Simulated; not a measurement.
```xyz
78
Lattice="5.4692 0.0007 -0.1013 5.4712 10.9390 0.0926 0.6452 2.5157 25.6348" Properties=species:S:1:pos:R:3 pbc="T T T"
Si    10.7387    11.2194     2.0423
Si     2.6802     3.1201     1.9293
Si     5.3631     5.8304     1.8079
Si     8.2115     8.6826     1.8396
Si     1.1743     1.6971     0.8528
Si     3.4322     4.8276     0.4232
Si     7.3946     6.7445     0.7333
Si     9.3068    10.2674     0.3839
Si     8.1471    11.2820     4.7043
Si     5.4368     3.0774     4.6434
Si     8.1767     5.8394     4.4906
Si     5.4962     8.5155     4.7383
Si     4.0373     1.7466     3.3009
Si     6.7319     4.4288     3.1946
Si     4.1340     7.2753     3.2702
Si     6.7921     9.8869     3.3401
Si    10.9612    11.2163     7.3867
Si     2.7569     3.0455     7.3811
Si     5.4822     5.7516     7.3683
Si     8.2601     8.4946     7.3717
Si     1.3603     1.6768     6.0475
Si     4.0679     4.4498     5.9825
Si     6.8780     7.1204     6.0223
Si     9.5803     9.8925     5.9915
Si     8.2937    11.1842    10.1256
Si     5.5428     2.9714    10.0803
Si     8.2443     5.7438    10.0480
Si     5.5870     8.4113    10.1901
Si     4.1623     1.6465     8.6858
Si     6.8628     4.3686     8.6990
Si     4.1717     7.1109     8.8036
Si     6.8974     9.8160     8.7918
Si    11.0840    11.1145    12.7680
Si     2.8596     2.9769    12.8287
Si     5.5170     5.5889    12.9026
Si     8.3926     8.4319    12.8798
Si     1.5066     1.5791    11.4674
Si     4.1566     4.3490    11.4329
Si     6.9465     7.0230    11.5819
Si     9.6855     9.7819    11.4277
Si     8.4796    11.1674    15.3171
Si     5.8178     2.5877    15.6806
Si     7.7243     6.1059    15.3321
Si     6.2477     8.0382    15.7612
Si     4.3818     1.6443    14.0230
Si     6.9027     4.1750    14.2260
Si     4.2850     7.0248    14.3713
Si     6.9744     9.7424    14.2421
Sc     3.0174     3.1320    19.5336
Sc     3.0572     6.8154    19.7237
Sc     8.5292    10.4498    19.5515
Sc     5.6097    12.3518    18.5535
Sc     5.5527     4.9667    18.4703
Sc     5.7674     8.5961    18.5523
Sc     4.7004     3.0271    23.2456
Sc     4.5447     6.7853    23.2517
Sc     4.7606    10.4143    23.3260
Sc     7.2942    12.2518    22.2684
Sc     7.2528     4.9274    22.1497
Sc     7.2572     8.5649    22.0732
Si     3.9531     3.2591    16.9268
Si     4.2894     6.9010    16.9421
Si     9.8940    10.3725    16.9534
Si     8.1397    12.2503    17.3907
Si     2.6870     5.1557    17.5920
Si     8.3054     8.6271    17.5074
Si     5.9056     3.1389    20.5125
Si     5.8668     6.7396    20.5676
Si     5.9397    10.4736    20.5884
Si     9.8738    12.2421    21.1853
Si     4.3737     4.9077    21.2123
Si     4.4479     8.6395    21.2323
Si     2.1790     3.1242    24.4212
Si     7.4738     6.7517    24.1859
Si     7.6278    10.2257    24.2069
Si     6.3543    12.1202    24.8750
Si     5.8835     5.0084    24.7440
Si     6.0335     8.4848    24.8435
```

The first 48 atoms are the substrate (Si), the rest the film (ScSi).

Levels used, each named beside its values: PBE (plane waves to 420 eV, PAW); r2SCAN (plane waves to 500 eV, PAW). Geometries and values that name no level are of the first. Spin–orbit coupling is left out; the runs are not spin-polarised; PBE gaps are too small against experiment. Its k-point mesh 5×3×1, Fermi–Dirac width 0.05 eV.

### Question
Describe the bonding at the interfaces and give the barriers.

### Answer
A periodic stack without vacuum, ScSi (1 1 0) on silicon (0 0 1) (film strained to the substrate, started from cuts of the bulks and a machine-learned relaxation): substrate slab Si48, film Sc12Si18, surface cells [[0, -1], [4, 1]] and [[0, -1], [3, -1]], film strained by -0.6 and +2.4 %, outermost planes Si/Si and Si/Si as cut, which need not be the usual terminations and can put a slab off its formula.
| Property | Value |
|---|---|
| interface area | 59.8 Å² |
| period | 25.59 Å |
| gaps between the outermost planes at the two interfaces | 1.16 and 1.17 Å |
| Si–Si contacts across the interfaces within 1.22 times the sum of covalent radii | 14, mean 2.46 Å |
| Sc–Si contacts across the interfaces within 1.22 times the sum of covalent radii | 4, mean 2.91 Å |
| hole barrier (PBE) | 0.22 eV |
| electron barrier (PBE) | 0.39 eV |
| hole barrier (r2SCAN on the PBE geometry) | 0.32 eV |
| electron barrier (r2SCAN on the PBE geometry) | 0.48 eV |
